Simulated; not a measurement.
Effect of uniaxial stress, 0.5 GPa tension along x on WO3

Start from the high-temperature tetragonal phase of WO3 (space group P4/nmm, No. 129; a = 5.3145 Å, c = 3.9332 Å). Axes: x, y, z lie along a, b, c of the conventional cell.

One thing is altered: uniaxial stress, 0.5 GPa tension along x, with the cell and atoms free to relax against it.

All numbers come from PBEsol (plane waves to 420 eV, PAW, no SOC). Γ-centred 6×6×8 mesh, Fermi–Dirac width 0.05 eV.

```json
[
 {"quantity": "volume per atom", "base": "13.89 Å³", "changed": "13.89 Å³", "shift": "+0.008 Å³"},
 {"quantity": "space group", "base": "P4/nmm (No. 129)", "changed": "Pmmn (No. 59)", "shift": "–"},
 {"quantity": "energy relative to the base (free energy F)", "base": "0 meV/atom", "changed": "+0.1 meV/atom", "shift": "+0.1 meV/atom"},
 {"quantity": "band gap", "base": "0.57 eV", "changed": "0.57 eV", "shift": "0.00 eV"},
 {"quantity": "gap character", "base": "indirect, Z → Γ", "changed": "indirect, Z → Γ", "shift": "–"},
 {"quantity": "smallest direct gap", "base": "0.58 eV", "changed": "0.57 eV", "shift": "-0.001 eV"},
 {"quantity": "strain response (xx, yy, zz)", "base": "–", "changed": "(+0.23, −0.11, −0.06) %", "shift": "–"}
]
```

With W present, leaving out spin-orbit coupling can change the band edges. Stability under load was not tested beyond the relaxation. Labels are those of the standard path for the cell's own space group.

The program is a quantum-chemistry and plane-wave code.
